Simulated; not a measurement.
## Defect calculation: Nb on the Si site in 4H silicon carbide

These are PBE, PAW (plane waves to 420 eV) values and carry that method's errors. The supercell holds 96 host sites (3×2×1 repeats of the orthorhombic cell, not of the smaller hexagonal one), with a 2×2×2 shifted k-point sampling for the final energies. Site at the start: the Si(h) site. Energies of charged states are corrected for periodic images (point charge plus alignment at distant sites). Dielectric constants: PBE linear response of the host. Host gap at this level: 2.23 eV. A cell of this size leaves errors of a few tenths of an eV. Levels are measured in PBE's own, too narrow, gap. Spin–orbit coupling is left out. Each state is the lowest found from its start.

Formation energies E_f are given with the Fermi level at the valence-band maximum. Chemical conditions: C-rich (Δμ(Si) = -0.41 eV, Δμ(Nb) = -0.86 eV, bounded by Nb5Si3 (I4/mcm); only phases computed here count, gases as isolated molecules at 0 K); Si-rich (Δμ(Si) = 0.00 eV, Δμ(Nb) = -1.10 eV, bounded by Nb5Si3 (I4/mcm); only phases computed here count, gases as isolated molecules at 0 K). Reference phases: Nb: bcc Nb, Si: silicon. The competing phases NbC (C-rich) and NbSi2 (Si-rich) aren't counted. They would hold Δμ(Nb) lower, so the formation energies in both columns are too low; the transition level doesn't depend on this.

| charge | moment (μB) | largest move off a lattice site (Å) | image correction with alignment (eV) | E_f, C-rich (eV) | E_f, Si-rich (eV) | above the lowest spin state (eV) |
|---|---|---|---|---|---|---|
| +2* | quenched | 0.14 | – | – | – | 0.00 |
| +1 | not spin-polarised | 0.14 | 0.38 | 2.24 | 2.89 | 0.00 |
| 0 | 1.0 | 0.18 | 0.00 | 3.88 | 4.53 | 0.00 |
| −1* | 2.0 | 0.25 | – | – | – | 0.00 |
| −1† | not spin-polarised | 0.24 | -0.04 | – | – | 0.21 |

* This cell gives these charges no level. At charge +2 holes occupy the valence band, so the carrier isn't localised at the defect. At charge −1 much of the added electron stays at the defect, but its level is filled only in part and lies at the conduction-band edge.

† The state without spin polarisation lies higher in energy, and it isn't settled: its level is at the band edge or past it.

Starting moments that weren't kept: charge +2 began with 1 μB and ended with 0.0.

No other site or start that was run ended lower by more than 0.1 eV.

Transition levels above the valence-band maximum: ε(+1/0) = 1.64 eV. On the lower envelope of the bound states, inside the gap: (+1/0) at 1.64 eV.

Flagged in the runs: a host whose relaxation on this sampling wasn't shown to rest, a strain field that reaches the edge of the cell.
